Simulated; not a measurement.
Step 3 of the relaxation of Y on the Si site in 3C silicon carbide, charge −1: positions (Å) and forces (eV/Å). Calculation: PBE, PAW (plane waves to 420 eV). 2×2×2 shifted k-points, no spin polarisation. The relaxation began from host sites, with small random moves. Other starts of this defect can end lower.

```
64
Lattice="8.7600 0.0000 0.0000 0.0000 0.0000 -8.7600 0.0000 8.7600 0.0000" Properties=species:S:1:pos:R:3:forces:R:3 pbc="T T T"
Y     -0.0139     0.0112     0.0057    0.0398   -0.1356   -0.0498
Si    -0.0328     2.2263    -2.2206    0.1168    0.0370   -0.1566
Si     2.2198     2.2264     0.0284    0.0221    0.0260   -0.1022
Si     2.2154    -0.0264    -2.2208    0.0729    0.0807   -0.0945
C      1.0936     3.2906    -1.0960   -0.0295   -0.1360    0.0169
C      1.0928     1.0978    -3.2889   -0.0269    0.0549    0.1588
C      3.2806     1.0991    -1.0973   -0.0435   -0.0030    0.0399
C      3.2868     3.2909    -3.2900   -0.0766   -0.0549    0.0832
Si     0.0013     4.3830    -0.0022   -0.0451    0.0431    0.0266
Si     0.0270     6.5442    -2.2215   -0.0815   -0.0165   -0.1029
Si     2.2193     6.5419    -0.0331    0.0548    0.0462    0.0774
Si     2.1877     4.3801    -2.1934    0.0876    0.0182   -0.1179
C      1.2713     7.4893    -1.2756   -0.2020    0.1862    0.2177
C      1.0946     5.4516    -3.3153   -0.0198   -0.0454    0.0364
C      3.3096     5.4482    -1.1020    0.0130   -0.0070    0.0813
C      3.3090     7.6646    -3.3142    0.0154    0.0182    0.0444
Si    -0.0005     0.0069    -4.3835   -0.0129   -0.0714   -0.0124
Si     0.0270     2.2282    -6.5384   -0.0883    0.0131    0.0828
Si     2.1897     2.1970    -4.3808    0.0473    0.0369    0.0290
Si     2.2219     0.0372    -6.5475    0.0039   -0.1620    0.1349
C      1.0959     3.3199    -5.4461   -0.0332    0.0046   -0.0397
C      1.2723     1.2854    -7.4853   -0.0907   -0.1520   -0.1632
C      3.3093     1.1028    -5.4495    0.0601    0.0261   -0.0333
C      3.3106     3.3187    -7.6628    0.0117   -0.0138   -0.0430
Si    -0.0042     4.3846    -4.3800    0.0359   -0.0057   -0.0119
Si    -0.0301     6.5429    -6.5416    0.0932   -0.0356    0.1401
Si     2.1888     6.5693    -4.3831    0.0333    0.0561   -0.0412
Si     2.1883     4.3868    -6.5741    0.0284    0.0185    0.1543
C      1.0947     7.6725    -5.4776   -0.0089   -0.0223   -0.1369
C      1.0938     5.4826    -7.6700   -0.0351    0.0168    0.0062
C      3.2811     5.4762    -5.4747    0.0168   -0.0046   -0.0627
C      3.2858     7.6697    -7.6702   -0.0709    0.0143   -0.0297
Si     4.3826     0.0086    -0.0053   -0.0676   -0.0973    0.0416
Si     4.3766     2.1946    -2.1915   -0.0445    0.0679   -0.1213
Si     6.5380     2.2306    -0.0316   -0.0874    0.0128    0.0797
Si     6.5368     0.0351    -2.2233   -0.0454   -0.1634   -0.1616
C      5.4403     3.3199    -1.0988    0.0535   -0.0232    0.0562
C      5.4437     1.1017    -3.3179   -0.0238    0.0135    0.0555
C      7.4751     1.2865    -1.2835    0.1890   -0.1638    0.2179
C      7.6586     3.3186    -3.3156    0.0204   -0.0087    0.0452
Si     4.3758     4.3839     0.0007   -0.0298    0.0155   -0.0804
Si     4.3796     6.5682    -2.1911    0.0045    0.0331   -0.1320
Si     6.5406     6.5402     0.0275   -0.1409   -0.0082   -0.0755
Si     6.5663     4.3853    -2.1892   -0.0594    0.0254   -0.1281
C      5.4735     7.6682    -1.0989    0.1327    0.0323    0.0674
C      5.4721     5.4757    -3.2870    0.0222    0.0148    0.0358
C      7.6655     5.4788    -1.0961    0.0022    0.0557    0.0388
C      7.6660     7.6688    -3.2924   -0.0452    0.0218    0.1773
Si     4.3731     0.0064    -4.3797    0.0123   -0.0890   -0.0272
Si     4.3811     2.1988    -6.5718   -0.0082   -0.0051    0.1163
Si     6.5634     2.1981    -4.3840    0.0216   -0.0108   -0.0354
Si     6.5301    -0.0288    -6.5403   -0.0061    0.0965    0.1713
C      5.4711     3.2933    -5.4749    0.0277   -0.0396   -0.0774
C      5.4765     1.1009    -7.6672    0.0425   -0.0062   -0.0494
C      7.6639     1.0967    -5.4773   -0.0564    0.0469   -0.1051
C      7.6648     3.2888    -7.6657    0.0091   -0.0280   -0.0641
Si     4.3777     4.3841    -4.3816   -0.0119    0.0149    0.0058
Si     4.3754     6.5656    -6.5711   -0.0623    0.1198    0.0917
Si     6.5659     6.5660    -4.3819   -0.0420    0.0892    0.0560
Si     6.5640     4.3841    -6.5734    0.0125   -0.0379    0.1135
C      5.4380     7.6636    -5.4435    0.0327    0.0125   -0.0653
C      5.4413     5.4498    -7.6659    0.0556   -0.0234   -0.0250
C      7.6617     5.4485    -5.4482   -0.0119   -0.0090   -0.0554
C      7.4729     7.4795    -7.4746    0.2162    0.2104   -0.2997
```

The cell's energy here lies 0.022 eV above the relaxed end, reached after 5 steps.
